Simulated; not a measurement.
The starting structures come from a database of crystals and need not be the phases stable at ambient conditions.

Given:

```xyz
14
Lattice="4.7243 0.0000 0.0000 2.3621 6.0256 0.0000 0.0000 1.2721 5.2402" Properties=species:S:1:pos:R:3 pbc="T T T"
V      1.1351     2.6794     3.9441
V      5.9514     4.6184     1.2961
V      3.4972     5.2544     3.9162
V      3.5892     2.0433     1.3240
O      2.6464     1.9835     2.7121
O      4.4400     5.3142     2.5282
O      5.0085     5.9503     5.1483
O      2.0779     1.3475     0.0920
O      2.6937     3.7413     0.6895
O      4.3927     3.5564     4.5507
O      5.0558     2.9204     1.9306
O      2.0306     4.3774     3.3096
O      0.5422     0.9541     3.9302
O      4.1821     0.3180     1.3101
```

Space group of this cell: C2/c. The cell is taken as given; by r2SCAN its mean pressure is -12.5 GPa.

These are r2SCAN (plane waves, PAW) values and carry that method's errors.

The current runs along the normal of the first two printed vectors; no spin-orbit coupling. Scaled by the factor s: both lengths across the current (ions clamped). Meshes 8×8×6 and 8×6 across the current in all rows.

| s | mean pressure (GPa) | band gap (eV) |
|---|---|---|
| 0.98 | -3.5 | 1.50 |
| 1.00 | -12.5 | 1.42 |
| 1.02 | -19.7 | ? |

Take the slope of the band gap against ln s from the two given rows, extrapolate to s = 1.02, and say what the run there gives.

Slope = (1.50 − 1.42) / ln 0.98 = -3.96 eV. The line gives 1.42 + (-3.96) × ln 1.02 = 1.34 eV. The run gives 1.32 eV, which agrees with the line within the rounding of the given gaps.
